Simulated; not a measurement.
Levels about the gap of amorphous Si30N44Zr3 (77 atoms in a cell of 872 Å³, 3.30 g/cm³; zone centre alone, so wide bands show as single levels with stretches between that a denser mesh fills), at the geometry that PBE relaxed, where it gives 2.5 GPa on a denser mesh. The participation number counts the atoms over which a state spreads; weights are charges in smoothed Voronoi cells. The levels come from a single point, so bond lengths are those of that geometry. Method of the levels: PBE, scalar-relativistic without spin-orbit coupling. Sampling: the zone centre alone; Fermi-Dirac width 0.02 eV; no spin polarisation. At PBE the levels at the filled edge of the gap are localised (band-tail or defect states).

A CHGNet melt-quench gave the starting glass, which DFT then relaxed. N atoms were pushed apart under 1.9 Å during the dynamics, to hinder bonds among them. The hot cell started wider than the set density and was brought back towards it in steps. It is the lowest in DFT energy of 2 quenches. It is a model cell: composition and starting density were chosen by hand, and all elements were melted together. No dispersion term was used. Its density started from a set value of 3.30 and ended at 3.30 g/cm³. The quench (nominally 380 K/ps over its main leg) was far faster than any real one, so the model tends to hold more defects than a real film. One small periodic cell is one sample of the glass; other quenches scatter about these values. The volume was held where the preparation left it, at a PBE pressure of 2.5 GPa. Stress components on the final sampling reach 4.4 GPa.

```json
[
 {"E - E(highest filled), eV": "-1.21", "filling": "filled", "participation number": "18.4", "largest on": "N, 3 neighbours", "weight N": "0.89", "weight Zr": "0.01", "weight Si": "0.09"},
 {"E - E(highest filled), eV": "-1.04", "filling": "filled", "participation number": "15.0", "largest on": "N, 3 neighbours", "weight N": "0.87", "weight Zr": "0.02", "weight Si": "0.10"},
 {"E - E(highest filled), eV": "-0.95", "filling": "filled", "participation number": "13.8", "largest on": "N, 3 neighbours", "weight N": "0.87", "weight Zr": "0.01", "weight Si": "0.11"},
 {"E - E(highest filled), eV": "-0.86", "filling": "filled", "participation number": "15.1", "largest on": "N, 3 neighbours", "weight N": "0.89", "weight Zr": "0.02", "weight Si": "0.09"},
 {"E - E(highest filled), eV": "-0.76", "filling": "filled", "participation number": "13.9", "largest on": "N, 3 neighbours", "weight N": "0.89", "weight Zr": "0.01", "weight Si": "0.10"},
 {"E - E(highest filled), eV": "-0.60", "filling": "filled", "participation number": "7.8", "largest on": "N, 2 neighbours", "weight N": "0.89", "weight Zr": "0.01", "weight Si": "0.10"},
 {"E - E(highest filled), eV": "0.00", "filling": "filled", "participation number": "2.7", "largest on": "N, 2 neighbours", "weight N": "0.87", "weight Zr": "0.01", "weight Si": "0.12"},
 {"E - E(highest filled), eV": "0.94", "filling": "empty", "participation number": "6.6", "largest on": "Zr, 6 neighbours", "weight N": "0.35", "weight Zr": "0.53", "weight Si": "0.12"},
 {"E - E(highest filled), eV": "1.50", "filling": "empty", "participation number": "5.3", "largest on": "Zr, 6 neighbours", "weight N": "0.37", "weight Zr": "0.44", "weight Si": "0.19"},
 {"E - E(highest filled), eV": "1.79", "filling": "empty", "participation number": "13.1", "largest on": "Si, 3 neighbours", "weight N": "0.43", "weight Zr": "0.24", "weight Si": "0.33"},
 {"E - E(highest filled), eV": "1.89", "filling": "empty", "participation number": "7.6", "largest on": "Zr, 6 neighbours", "weight N": "0.37", "weight Zr": "0.42", "weight Si": "0.21"},
 {"E - E(highest filled), eV": "2.30", "filling": "empty", "participation number": "6.5", "largest on": "Zr, 6 neighbours", "weight N": "0.33", "weight Zr": "0.50", "weight Si": "0.17"},
 {"E - E(highest filled), eV": "2.47", "filling": "empty", "participation number": "15.9", "largest on": "Zr, 5 neighbours", "weight N": "0.39", "weight Zr": "0.35", "weight Si": "0.27"},
 {"E - E(highest filled), eV": "2.59", "filling": "empty", "participation number": "8.1", "largest on": "Zr, 5 neighbours", "weight N": "0.36", "weight Zr": "0.42", "weight Si": "0.22"}
]
```

Most localised among these is the filled level at +0.00 eV, on a N atom, which has 2 neighbours (Si 1.65 Å, Si 1.69 Å).
